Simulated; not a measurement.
A calculation on LaAlO₃ (R-3c, No. 167) returned lattice constant a 5.412 Å, lattice parameter c 13.193 Å.

Which level of theory produced these numbers?
A. r²SCAN+rVV10
B. PBE
C. PBE-D3(BJ)
D. LDA

B, PBE

The others give: PBE-D3(BJ) 5.372 Å, 13.098 Å; LDA 5.301 Å, 12.934 Å; r²SCAN+rVV10 5.352 Å, 13.075 Å.

Unless a cell is named, each level is at its own relaxed cell (LDA 10.49, PBE 11.16, PBE-D3(BJ) 10.91, r²SCAN+rVV10 10.81 Å³/atom).

The program's density-functional and Hartree–Fock values are scalar-relativistic unless marked +SOC, with PAW data made under PBE.
